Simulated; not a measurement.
**Defect calculation: Pt vacancy + Pt vacancy in fcc Pt**

These are PBE, PAW (plane waves to 420 eV) values and carry that method's errors. Details: 32-site cell; 6×6×6 shifted k-points; start: the Pt site; Pt 2.81 Å away; no spin–orbit coupling; not converged in cell size; the relaxation kept the symmetry of the starting site; relaxed from one start, so a lower configuration may exist.

Neighbours after relaxation, in Å: of the emptied site: Pt 2.72, Pt 2.72, Pt 2.72, Pt 2.72, Pt 2.72, Pt 2.72, Pt 2.72, Pt 2.74 (the shell may go on); of the emptied site: Pt 2.72, Pt 2.72, Pt 2.72, Pt 2.72, Pt 2.72, Pt 2.72, Pt 2.72, Pt 2.74 (the shell may go on).

Formation energies E_f are those of the neutral cell. Chemical conditions: host crystal and elements as references (Δμ(Pt) = 0.00 eV; only phases computed here count, gases as isolated molecules at 0 K). Reference phases: Pt: fcc Pt.

The name describes the start; the neighbours show where the atoms ended.

```csv
charge,moment (μB),point group,largest move off a lattice site (Å),"E_f, host crystal and elements as references (eV)"
0,not spin-polarised,D2h,0.10,1.84
```

Point groups are those of the whole cell at tolerances of 0.03 and 0.1 Å ("near" where only the looser one holds); none is given for unsettled states.

All states together cost very roughly 20 core-minutes.
